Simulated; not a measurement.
```yaml
crystal:
  lattice:
    - [4.07765, 0.00000, 0.00000]
    - [0.00000, 4.07765, 0.00000]
    - [0.00000, 0.00000, 37.39195]
  atoms:
    - { symbol: Cd, position: [0.00000, 0.00000, 0.00076] }
    - { symbol: S, position: [0.50000, 0.00000, 0.04185] }
    - { symbol: Cd, position: [0.50000, 0.50000, 0.08297] }
    - { symbol: S, position: [0.00000, 0.50000, 0.12407] }
    - { symbol: Cd, position: [0.00000, 0.00000, 0.16519] }
    - { symbol: S, position: [0.50000, 0.00000, 0.20631] }
    - { symbol: Cd, position: [0.50000, 0.50000, 0.24743] }
    - { symbol: S, position: [0.00000, 0.50000, 0.28855] }
    - { symbol: Cd, position: [0.00000, 0.00000, 0.32965] }
    - { symbol: S, position: [0.50000, 0.00000, 0.37077] }
    - { symbol: Cd, position: [0.50000, 0.50000, 0.41186] }
    - { symbol: S, position: [0.00000, 0.50000, 0.45289] }
    - { symbol: Hg, position: [0.00000, 0.00000, 0.49514] }
    - { symbol: S, position: [0.50000, 0.00000, 0.53741] }
    - { symbol: Hg, position: [0.50000, 0.50000, 0.57961] }
    - { symbol: S, position: [0.00000, 0.50000, 0.62187] }
    - { symbol: Hg, position: [0.00000, 0.00000, 0.66408] }
    - { symbol: S, position: [0.50000, 0.00000, 0.70631] }
    - { symbol: Hg, position: [0.50000, 0.50000, 0.74854] }
    - { symbol: S, position: [0.00000, 0.50000, 0.79075] }
    - { symbol: Hg, position: [0.00000, 0.00000, 0.83301] }
    - { symbol: S, position: [0.50000, 0.00000, 0.87521] }
    - { symbol: Hg, position: [0.50000, 0.50000, 0.91748] }
    - { symbol: S, position: [0.00000, 0.50000, 0.95973] }
```

Method: PBE (plane waves to 420 eV, PAW). No spin–orbit coupling; with elements this heavy it can move edges by tenths of an eV. Its k-point mesh 8×8×1, Fermi–Dirac width 0.01 eV.

This cell holds two materials in layers. Name them, and give its gap.

A (001) superlattice of 6 double layers of CdS and 6 of HgS (both in the zinc blende type), in-plane lattice that of Ge; the cell holds Cd6S12Hg6 (CdS and HgS held in this type, which need not be the stable form).
* **strain of bulk CdS held on this lattice, in plane and along the normal**: -2.68 %, then +3.72 %
* **strain of bulk HgS held on this lattice, in plane and along the normal**: -3.76 %, then +5.35 %
* **PBE gap of the superlattice over the mesh and listed points off it**: under 0.05 eV
